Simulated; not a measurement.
Take LiTaO3 (space group R3c, No. 161; a = 5.137 Å, c = 13.801 Å (hexagonal axes)) as the base.

Level of theory: Kohn–Sham DFT with the r2SCAN functional, run with PAW and 500 eV plane waves, scalar-relativistic without spin-orbit coupling.

For the base:

The lattice parameter a comes out as 5.137 Å.

Modification: a hydrostatic pressure of 9 GPa.

Question: What does the calculation give for the lattice parameter a after the change?

Answer: The lattice parameter a decreases by 0.114 Å, from 5.137 Å to 5.023 Å.

Load acts through the strain it causes; cell and atoms are relaxed under it. Stability against distortions was not tested. No other phases were tried under pressure.
